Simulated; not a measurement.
Phonon-limited resistivity of PtAu (P-6m2) against temperature in μΩ·cm, PBEsol, DFPT electron-phonon coupling, linearised Boltzmann equation run with an electronic-structure code, harmonic crystal at a fixed cell. x, y and z are the axes of this cell:
```
AuPt
1.0
    2.78467     0.00000     0.00000
   -1.39234     2.41160     0.00000
    0.00000     0.00000     4.76446
Pt Au
1 1
Cartesian
  1.39234   0.80387   0.00000
  0.00000   0.00000   2.38223
```

| T | ρ (x, y) | ρ (z) |
|---|---|---|
| 50 K | 0.44 | 0.48 |
| 77 K | 1.05 | 1.06 |
| 100 K | 1.57 | 1.54 |
| 150 K | [?] | 2.6 |
| 200 K | 3.7 | [?] |
| 250 K | 4.6 | 4.5 |
| 273 K | 5.1 | 4.9 |
| 300 K | 5.6 | 5.4 |
| 350 K | 6.6 | 6.4 |
| 400 K | 7.6 | 7.3 |
| 500 K | 9.5 | 9.2 |
| 600 K | 11.4 | 11.0 |
| 800 K | 15.3 | 14.8 |

Q: Fill in the missing entries.

A: 
- 150 K, ρ (x, y): 2.6
- 200 K, ρ (z): 3.5

A metal at this level (no band gap). Only scattering by harmonic phonons is included (no impurities, grain boundaries, electron-electron scattering or thermal expansion). Spin-orbit coupling is left out, which matters with elements this heavy. The run warned that the eigensolver left some states short of its tolerance. Halving the electron mesh (36x36x20) moves the resistivity by up to 10 %. Smearing 0.20 eV; phonons on a 6x6x3 q mesh, which this run doesn't test and which matters most at low temperature.

Computed structure with no diffraction record at hand here (it may be known, metastable or hypothetical): PtAu (P-6m2).
